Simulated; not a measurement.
A stack in vacuum: CaF2-ML (1×1) on SnS2 (1×1), started at antiparallel, no shift (SnS2 octahedral (1T); facing F atop S, held by symmetry; CaF2-ML a predicted or substrate-bound sheet, here free; layers strained to one cell).

Values marked by level come from PBE+D3(BJ) (plane waves to 420 eV, PAW); PBE+D3(BJ) with spin-orbit coupling (plane waves to 420 eV, PAW); HSE06 (plane waves to 420 eV, PAW). Geometries and values that name no level are of the first. Values not marked SOC have no spin–orbit coupling. Its k-point mesh 9×9×1, Fermi–Dirac width 0.01 eV. HSE06 ran on meshes of its own (9×9×1); its edges and gaps are taken over the mesh and over extra points off it, mostly where PBE has its edges. A dipole correction is on.

Task: Predict its spacing, binding, gap and band alignment.

Result: 
- gap between facing atomic planes = 3.31 Å
- step of the vacuum level across the stack (top less bottom) = -0.06 eV
- in-plane strain of CaF2-ML against the same sheet relaxed alone = +2.0 %
- interaction energy of the frozen layers = -10.0 meV/Å²
- interaction energy without the D3 term at this geometry = +1.5 meV/Å²
- PBE gap over the mesh and listed points off it = 1.57 eV, indirect (lowest direct gap 1.83 eV)
- valence and conduction edges under the vacuum level of the lower face = 6.78 and 5.21 eV
- HSE06 gap at the same geometry = 2.39 eV
- PBE+SOC gap at the same geometry = 1.57 eV
- valence and conduction offsets, upper less lower, from the shift of the potential inside the sheets = -1.94 and +3.38 eV
- pair of offsets from the separate layers' vacuum levels = -1.80 and +3.52 eV
- alignment = type I (straddling)
